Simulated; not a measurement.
Start of a relaxation of an H-capped Sn nanowire along [112], 24 atoms a period besides the caps:

```xyz
46
Lattice="24.0000 0.0000 0.0000 0.0000 24.5000 0.0000 0.0000 0.0000 8.1446" Properties=species:S:1:pos:R:3 pbc="T T T"
Sn     7.0224    12.9935     8.1446
Sn     8.2365    10.7630     1.3574
Sn     8.8435    11.5065     4.0723
Sn     8.8435    15.2240     8.1446
Sn     9.4506    15.9675     2.7149
Sn    10.0576     9.2760     5.4297
Sn    10.6647    10.0195     0.0000
Sn    10.6647    13.7370     4.0723
Sn    11.2718    14.4805     6.7871
Sn    11.8788     7.7890     1.3574
Sn    12.4859     8.5325     4.0723
Sn    12.4859    12.2500     0.0000
Sn    13.0929    12.9935     2.7149
Sn    13.0929    16.7110     6.7871
Sn    13.7000    17.4545     1.3574
Sn    14.3071     7.0455     8.1446
Sn    14.3071    10.7630     4.0723
Sn    14.9141    11.5065     6.7871
Sn    14.9141    15.2240     2.7149
Sn    15.5212    15.9675     5.4297
Sn    16.1282     9.2760     0.0000
Sn    16.7353    10.0195     2.7149
Sn    16.7353    13.7370     6.7871
Sn    17.3424    14.4805     1.3574
H      6.6576    12.5468     6.5135
H      5.5635    13.4402     0.8155
H      7.1423     9.4230     1.3574
H      7.3847    11.9532     4.8878
H      8.1141    16.5640     7.3290
H     10.5447    17.3075     2.7149
H      7.9917    16.4141     3.5304
H      8.9635     7.9360     5.4297
H     10.7847     6.4490     1.3574
H     13.2153     7.1925     4.8878
H     12.3635    18.0510     5.9716
H     14.7941    18.7945     1.3574
H     12.2411    17.9011     2.1730
H     13.9423     6.5989     6.5135
H     15.0365     5.7055     0.8155
H     16.6153    17.3075     5.4297
H     17.5871     8.8293     7.3290
H     17.8295    11.3596     2.7149
H     17.4647     8.6795     3.5304
H     18.1942    13.2903     5.9716
H     18.4365    15.8205     1.3574
H     18.0718    13.1404     2.1730
```

Level of theory: PBE (plane waves to 420 eV, PAW). Mesh 1×1×4. No spin polarisation. One-dimensional cell, images about 11 Å apart. An idealised model, cut from the bulk lattice. Values not marked SOC lack spin–orbit coupling. Fermi–Dirac width 0.02 eV. Atoms and the period are free.

### Question
What does it relax into, and how much energy is released?

### Answer
The free energy falls by 0.281 eV a period.

```xyz
46
Lattice="24.0000 0.0000 0.0000 0.0000 24.5000 0.0000 0.0000 0.0000 8.1709" Properties=species:S:1:pos:R:3 pbc="T T T"
Sn     7.0282    13.0277     8.2965
Sn     8.3030    10.7995     1.3219
Sn     8.9368    11.4890     4.0050
Sn     8.8760    15.1681     8.1971
Sn     9.3703    15.8558     2.7339
Sn    10.1016     9.3299     5.4223
Sn    10.6795    10.0376    -0.0464
Sn    10.6962    13.7311     4.0838
Sn    11.2690    14.4618     6.8058
Sn    11.9013     7.8615     1.3219
Sn    12.4501     8.6204     4.0050
Sn    12.4868    12.2511    -0.0097
Sn    13.1063    13.0098     2.7027
Sn    13.1089    16.6414     6.7987
Sn    13.8332    17.4308     1.2575
Sn    14.3395     7.0581     8.2965
Sn    14.2950    10.7927     4.0838
Sn    14.8964    11.5001     6.8058
Sn    14.9146    15.2246     2.6806
Sn    15.4640    15.8974     5.3947
Sn    16.0671     9.2967     0.0263
Sn    16.6420     9.9185     2.7339
Sn    16.6640    13.7387     6.7987
Sn    17.2925    14.6063     1.2575
H      6.4219    12.6283     6.7263
H      5.6719    13.4907     1.0999
H      7.2118     9.4435     1.3465
H      7.4523    11.9598     4.7846
H      8.1467    16.5264     7.3893
H     10.2752    17.3254     2.8602
H      7.8508    16.1436     3.5181
H      9.0001     7.9807     5.4229
H     10.7909     6.5212     1.3465
H     13.2082     7.2601     4.7847
H     12.3684    17.9901     5.9841
H     15.0330    18.6788     1.1696
H     12.4736    18.1072     2.0868
H     14.0695     6.3841     6.7263
H     15.0643     5.8218     1.0999
H     16.5662    17.2474     5.4313
H     17.5438     8.8538     7.3894
H     17.9009    11.0991     2.8602
H     17.2279     8.4873     3.5181
H     18.1336    13.2829     5.9841
H     18.2754    16.0314     1.1697
H     18.2271    13.4093     2.0868
```
